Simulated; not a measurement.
A structure of graphene on GaN(0001):H-slab (the planes next to the gap being H below and C above; layers strained to one cell) off equilibrium:

```
CELL_PARAMETERS angstrom
      6.38950     0.00000     0.00000
     -3.19475     5.53347     0.00000
      0.00000     0.00000    29.04100
ATOMIC_POSITIONS crystal
  N  0.16667 0.33333 0.34606
  N  0.16667 0.83333 0.34606
  N  0.66667 0.33333 0.34606
  N  0.66667 0.83333 0.34606
  Ga 0.33333 0.16667 0.36915
  Ga 0.33333 0.66667 0.36915
  Ga 0.83333 0.16667 0.36915
  Ga 0.83333 0.66667 0.36915
  N  0.33333 0.16667 0.43664
  N  0.33333 0.66667 0.43664
  N  0.83333 0.16667 0.43664
  N  0.83333 0.66667 0.43664
  Ga 0.16667 0.33333 0.45973
  Ga 0.16667 0.83333 0.45973
  Ga 0.66667 0.33333 0.45973
  Ga 0.66667 0.83333 0.45973
  N  0.16667 0.33333 0.52722
  N  0.16667 0.83333 0.52722
  N  0.66667 0.33333 0.52722
  N  0.66667 0.83333 0.52722
  Ga 0.33333 0.16667 0.55030
  Ga 0.33333 0.66667 0.55030
  Ga 0.83333 0.16667 0.55030
  Ga 0.83333 0.66667 0.55030
  H  0.16667 0.33333 0.30991
  H  0.16667 0.83333 0.30991
  H  0.66667 0.33333 0.30991
  H  0.66667 0.83333 0.30991
  H  0.33333 0.16667 0.60402
  H  0.33333 0.66667 0.60402
  H  0.83333 0.16667 0.60402
  H  0.83333 0.66667 0.60402
  C  0.38095 0.47619 0.69011
  C  0.52381 0.90476 0.69011
  C  0.66667 0.33333 0.69011
  C  0.80952 0.76190 0.69011
  C  0.95238 0.19048 0.69011
  C  0.09524 0.61905 0.69011
  C  0.23810 0.04762 0.69011
  C  0.42857 0.28571 0.69011
  C  0.57143 0.71429 0.69011
  C  0.71429 0.14286 0.69011
  C  0.85714 0.57143 0.69011
  C  0.00000 0.00000 0.69011
  C  0.14286 0.42857 0.69011
  C  0.28571 0.85714 0.69011
```

These are PBE+D3(BJ) (plane waves to 420 eV, PAW) values and carry that method's errors. Spin–orbit coupling is left out. Its k-point mesh 6×6×1, Fermi–Dirac width 0.05 eV. A dipole correction is on.

### Question
What forces act on the atoms (eV/Å, in the order given)?

### Answer
```json
[
 {"atom": "N1", "Fx": "0.000", "Fy": "0.000", "Fz": "-1.043"},
 {"atom": "N2", "Fx": "0.000", "Fy": "0.000", "Fz": "-1.043"},
 {"atom": "N3", "Fx": "0.000", "Fy": "0.000", "Fz": "-1.043"},
 {"atom": "N4", "Fx": "0.000", "Fy": "0.000", "Fz": "-1.043"},
 {"atom": "Ga5", "Fx": "0.000", "Fy": "0.000", "Fz": "1.012"},
 {"atom": "Ga6", "Fx": "0.000", "Fy": "0.000", "Fz": "1.012"},
 {"atom": "Ga7", "Fx": "0.000", "Fy": "0.000", "Fz": "1.012"},
 {"atom": "Ga8", "Fx": "0.000", "Fy": "0.000", "Fz": "1.012"},
 {"atom": "N9", "Fx": "0.000", "Fy": "0.000", "Fz": "-1.536"},
 {"atom": "N10", "Fx": "0.000", "Fy": "0.000", "Fz": "-1.536"},
 {"atom": "N11", "Fx": "0.000", "Fy": "0.000", "Fz": "-1.536"},
 {"atom": "N12", "Fx": "0.000", "Fy": "0.000", "Fz": "-1.536"},
 {"atom": "Ga13", "Fx": "0.000", "Fy": "0.000", "Fz": "1.512"},
 {"atom": "Ga14", "Fx": "0.000", "Fy": "0.000", "Fz": "1.512"},
 {"atom": "Ga15", "Fx": "0.000", "Fy": "0.000", "Fz": "1.513"},
 {"atom": "Ga16", "Fx": "0.000", "Fy": "0.000", "Fz": "1.512"},
 {"atom": "N17", "Fx": "0.000", "Fy": "0.003", "Fz": "-1.552"},
 {"atom": "N18", "Fx": "0.002", "Fy": "-0.002", "Fz": "-1.552"},
 {"atom": "N19", "Fx": "0.000", "Fy": "0.000", "Fz": "-1.554"},
 {"atom": "N20", "Fx": "-0.003", "Fy": "-0.001", "Fz": "-1.552"},
 {"atom": "Ga21", "Fx": "0.002", "Fy": "0.001", "Fz": "0.751"},
 {"atom": "Ga22", "Fx": "0.000", "Fy": "0.000", "Fz": "0.756"},
 {"atom": "Ga23", "Fx": "-0.002", "Fy": "0.001", "Fz": "0.751"},
 {"atom": "Ga24", "Fx": "0.000", "Fy": "-0.002", "Fz": "0.751"},
 {"atom": "H25", "Fx": "0.000", "Fy": "0.000", "Fz": "0.810"},
 {"atom": "H26", "Fx": "0.000", "Fy": "0.000", "Fz": "0.810"},
 {"atom": "H27", "Fx": "0.000", "Fy": "0.000", "Fz": "0.810"},
 {"atom": "H28", "Fx": "0.000", "Fy": "0.000", "Fz": "0.810"},
 {"atom": "H29", "Fx": "0.001", "Fy": "0.000", "Fz": "-0.090"},
 {"atom": "H30", "Fx": "0.000", "Fy": "0.000", "Fz": "-0.040"},
 {"atom": "H31", "Fx": "-0.001", "Fy": "0.000", "Fz": "-0.090"},
 {"atom": "H32", "Fx": "0.000", "Fy": "-0.001", "Fz": "-0.090"},
 {"atom": "C33", "Fx": "0.019", "Fy": "-0.014", "Fz": "0.012"},
 {"atom": "C34", "Fx": "0.002", "Fy": "0.023", "Fz": "0.012"},
 {"atom": "C35", "Fx": "0.000", "Fy": "0.000", "Fz": "0.041"},
 {"atom": "C36", "Fx": "-0.025", "Fy": "0.031", "Fz": "0.055"},
 {"atom": "C37", "Fx": "0.039", "Fy": "0.006", "Fz": "0.055"},
 {"atom": "C38", "Fx": "-0.021", "Fy": "-0.009", "Fz": "0.012"},
 {"atom": "C39", "Fx": "-0.014", "Fy": "-0.037", "Fz": "0.055"},
 {"atom": "C40", "Fx": "0.013", "Fy": "0.037", "Fz": "0.054"},
 {"atom": "C41", "Fx": "0.022", "Fy": "0.007", "Fz": "0.012"},
 {"atom": "C42", "Fx": "-0.039", "Fy": "-0.007", "Fz": "0.054"},
 {"atom": "C43", "Fx": "0.025", "Fy": "-0.030", "Fz": "0.054"},
 {"atom": "C44", "Fx": "0.000", "Fy": "0.000", "Fz": "0.044"},
 {"atom": "C45", "Fx": "-0.005", "Fy": "-0.022", "Fz": "0.012"},
 {"atom": "C46", "Fx": "-0.017", "Fy": "0.015", "Fz": "0.012"}
]
```
